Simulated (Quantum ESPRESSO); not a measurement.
A self-consistent single point of B4C (R-3m, 15 atoms in the cell) with Quantum ESPRESSO. The cell is a hypothetical ordering, with B12 icosahedra and C–C–C chains; real boron carbide has mainly C–B–C chains and carbon within the icosahedra, so the gap here is not that of the real material.

Method: LDA (PZ), GBRV 1.5 ultrasoft (LDA) pseudopotentials (plane waves; Quantum ESPRESSO).

```
B4C
1.0
    2.81676     1.62625     4.02582
   -2.81676     1.62625     4.02582
    0.00000    -3.25251     4.02582
B C
12 3
Direct
  0.30862   0.80644   0.80644
  0.69138   0.19356   0.19356
  0.80644   0.30862   0.80644
  0.19356   0.69138   0.19356
  0.80644   0.80644   0.30862
  0.19356   0.19356   0.69138
  0.67011   0.99406   0.99406
  0.32989   0.00594   0.00594
  0.99406   0.67011   0.99406
  0.00594   0.32989   0.00594
  0.99406   0.99406   0.67011
  0.00594   0.00594   0.32989
  0.60986   0.60986   0.60986
  0.39014   0.39014   0.39014
  0.50000   0.50000   0.50000
```

Reference input (self-consistent single point, DFT, LDA (PZ), plane waves, GBRV 1.5 ultrasoft (LDA) pseudopotentials): ecutwfc = 40 Ry; ecutrho = 200 Ry; occupations = fixed; potentials = {B: b_lda_v1.4.uspp.F.UPF, C: c_lda_v1.2.uspp.F.UPF}; K_POINTS = automatic 5 5 5 0 0 0; nbnd = 32; conv_thr = 1e-08 Ry; mixing_beta = 0.7. This run's input differs from it in these lines:

```diff
@@ -41,3 +41,3 @@
 K_POINTS {automatic}
-5 5 5  0 0 0
+8 8 8  0 0 0
 CELL_PARAMETERS {angstrom}
```

Log, with long lists cut:

```
     Self-consistent Calculation

     iteration #  1     ecut=    40.00 Ry     beta= 0.70

     total energy              =    -110.84715368 Ry
     estimated scf accuracy    <       1.40094272 Ry

     iteration #  2     ecut=    40.00 Ry     beta= 0.70

     total energy              =    -110.89858006 Ry
     estimated scf accuracy    <       0.98135766 Ry

     iteration #  3     ecut=    40.00 Ry     beta= 0.70

     total energy              =    -111.18077090 Ry
     estimated scf accuracy    <       0.20231767 Ry

   [... 5 blocks of this kind left out ...]

     iteration #  9     ecut=    40.00 Ry     beta= 0.70

     total energy              =    -111.21177796 Ry
     estimated scf accuracy    <       0.00000002 Ry

     iteration # 10     ecut=    40.00 Ry     beta= 0.70
     End of self-consistent calculation

     highest occupied, lowest unoccupied level (ev):     7.7817    9.2908

!    total energy              =    -111.21177797 Ry
     estimated scf accuracy    <          3.5E-09 Ry

     convergence has been achieved in  10 iterations

     Forces acting on atoms (cartesian axes, Ry/au):

     atom    1 type  1   force =    -0.00037394   -0.00021589   -0.00062246
     atom    2 type  1   force =     0.00037394    0.00021589    0.00062246
     atom    3 type  1   force =     0.00037394   -0.00021589   -0.00062246
     atom    4 type  1   force =    -0.00037394    0.00021589    0.00062246
     atom    5 type  1   force =     0.00000000    0.00043179   -0.00062246
     atom    6 type  1   force =     0.00000000   -0.00043179    0.00062246
   [... lines left out ...]

     Total force =     0.017924     Total SCF correction =     0.000068

          total   stress  (Ry/bohr**3)                   (kbar)     P=      -64.58
  -0.00044855  -0.00000000  -0.00000000          -65.98       -0.00       -0.00
  -0.00000000  -0.00044855  -0.00000000           -0.00      -65.98       -0.00
   0.00000000   0.00000000  -0.00041996            0.00        0.00      -61.78

   JOB DONE.
```

The run converged in 10 iterations. Against the reference run the free energy hardly moves (within 1 meV/atom), the pressure stays at -6.46 GPa, the largest force stays at 0.185 eV/Å and the gap on the mesh goes from 1.585 to 1.509 eV. The full log also holds: “c_bands:  1 eigenvalues not converged”.

The starting cell comes from a database of computed structures (which also holds hypothetical and non-ambient phases and stackings), without a prior relaxation at this level. With a pressure of about -6 GPa the cell is away from its equilibrium volume at this level.

Cost on one core of a shared machine: roughly 2 min.
